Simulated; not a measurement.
The starting structures come from a database of crystals and need not be the phases stable at ambient conditions.

 Where the default PAW files enter, the runs use the earlier of the program's two default sets.

By LDA and PBEsol, the system below comes out a metal.

Consider the following.

```xyz
2
Lattice="2.8858 0.0000 0.0000 -1.4429 2.4992 0.0000 0.0000 0.0000 2.8561" Properties=species:S:1:pos:R:3 pbc="T T T"
Mo     0.0000     0.0000     0.0000
N      1.4429     0.8331     1.4280
```

Space group of this cell: P-6m2. The cell is taken as given; by PBEsol its mean pressure is -13.7 GPa.

The current runs along the normal of the first two printed vectors, the (001) plane. All runs by the program, plane waves and PAW, without spin-orbit coupling; the base is PBEsol.

```
run                                                      mean pressure (GPa)  G/A, both spins (10¹⁵ S/m²)
-------------------------------------------------------  -------------------  ---------------------------
base                                                                   -13.7                         1.49
all lengths scaled by 0.98                                               8.5                            ?
all lengths scaled by 1.02                                             -30.1                         1.45
lda in place of pbesol                                                 -19.6                         1.49
lengths across the current scaled by 0.98, ions clamped                 -0.4                         1.53
lengths across the current scaled by 1.02, ions clamped                -24.5                         1.45
lengths along the current scaled by 0.97, ions clamped                  -2.0                         1.51
lengths along the current scaled by 1.03, ions clamped                 -23.3                         1.49
```

What belongs in the gaps?


- all lengths scaled by 0.98, G/A, both spins (10¹⁵ S/m²): 1.54
